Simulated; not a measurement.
## Band offsets of MgSe against MgS

Offsets in eV, MgSe less MgS, by the potential line-up in superlattices of n layers of MgS and m of MgSe; cells without a usable line-up are left out; lattices are PBE's; HSE06 edges stand on the PBE line-up; where a layer carries a field, the mean of both interfaces. Materials are held in the type named, stable or not.

Levels used, each named beside its values: PBE (plane waves to 420 eV, PAW); HSE06 (plane waves to 420 eV, PAW). Geometries and values that name no level are of the first. No spin–orbit coupling; PBE gaps are too small against experiment. HSE06 ran on meshes of its own (5×5×4, 5×5×3, 5×4×5, 6×6×2); its edges and gaps are taken over the mesh and over extra points off it, mostly where PBE has its edges.

```
type and plane         in-plane lattice  n/m  interfaces  ΔEv PBE  ΔEc PBE  ΔEv HSE06  ΔEc HSE06
---------------------  ----------------  ---  ----------  -------  -------  ---------  ---------
(1) zinc blende (001)               MgS  6/6       plain    +0.70        –      +0.78          –
(2) zinc blende (110)                Ge  7/7       plain    +0.71        –      +0.80          –
(3) zinc blende (110)               MgS  7/7       plain    +0.87        –      +0.96          –
(4) zinc blende (111)                Ge  4/5       plain    +0.75        –      +0.82          –
(5) zinc blende (111)              MgSe  4/5       plain    +0.28        –      +0.34          –
(6) zinc blende (111)               MgS  4/5       plain    +0.91        –      +1.00          –
```
